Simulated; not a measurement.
Substrate model: Si(100) 2x1 dimer surface, one row of 4 dimers, 5 layers, bottom layer H-capped and fixed, every top atom capped by H; cell 7.7 x 15.3 Å; two neighbouring H replaced by OH; about 5 Å thick over the host's atoms, 24 atoms held; the lower dihydride is canted and the layers over it are shifted sideways by a few tenths of an Å, alike in all states. These are PBE-D3(BJ) (plane waves to 420 eV, PAW) values and carry that method's errors. Sampling: 2x1x1 k points. Some slab states were started with spin and the others were run without it. A thicker slab, a larger cell or a denser mesh can move such energies by a tenth of an eV or more. No zero-point or entropy terms are included. Each state was relaxed from one prepared geometry.

One GeH4 a cell is brought to Si(100)-2x1:H with two OH. Relaxed result near the molecule:

```csv
atom,x (Å),y (Å),z (Å)
H(60),1.133,12.144,9.002
H(61),4.616,12.138,9.002
O(62),4.816,8.187,9.145
H(63),4.408,8.769,9.811
O(64),1.128,8.270,9.221
H(65),0.167,8.174,9.330
Ge(a0),2.391,10.194,11.544
H(a1),2.428,8.782,12.138
H(a2),0.959,10.605,11.194
H(a3),3.252,10.233,10.264
H(a4),2.996,11.194,12.543
```

Problem. What is the adsorption energy against the free GeH4 and the slab before, and how much of it is dispersion?

Solution. -0.23 eV (negative: bound); the D3 term gives -0.21 eV of it. Its closest contacts to the rest of the cell: H(a3)...H(63) 1.92 Å, H(a3)...H(61) 2.66 Å, H(a2)...H(60) 2.68 Å.
